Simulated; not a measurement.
Starting structure for F on the 1x1 (111) surface of fcc Ag, one in a 1x1 cell, started at the site 'bridge Ag-Ag (span 2.9 Å)'.

```
CELL_PARAMETERS angstrom
      2.93338     0.00000     0.00000
     -1.46669     2.54038     0.00000
      0.00000     0.00000    26.50000
ATOMIC_POSITIONS crystal
  Ag 0.33333 0.66667 0.36572
  Ag 0.66667 0.33333 0.45551
  Ag 0.00000 0.00000 0.54449
  Ag 0.33333 0.66667 0.63428
  F  0.33333 0.16667 0.68937
```

Computed with PBE (plane waves to 420 eV, PAW).

Set-up: 5 atoms, 7.1 Å thick at the start under the adsorbate (thin: gaps and levels are the slab's own); mesh 12x12x1; 0.1 eV smearing; dipole correction on; 2 atoms held, the rest relaxed; symmetry of the start imposed; no spin, no spin-orbit, no U, no dispersion correction. Held atoms (counted from 1): 1, 2.

### Question
Which atoms move most when this structure relaxes, how far, and what energy is gained?

### Answer
the energy falls by 0.19 eV. At the end it is bonded to 3 Ag. In PBE it is, or lies within 0.03 eV of, the lowest of the starts that converged. Moves over a fifth of the largest (Å, atoms counted from 1):

```csv
atom,Δx,Δy,Δz
F5,0.75,0.43,-0.07
```

Path of the relaxation:

```
step  E − E_final (eV)  largest force component (eV/Å)
----  ----------------  ------------------------------
1                0.190                           1.105
2                0.152                           0.265
3                0.143                           0.050
4                0.112                           0.165
5                0.049                           0.456
6                0.015                           0.113
7                0.003                           0.016
8                0.000                           0.019
```
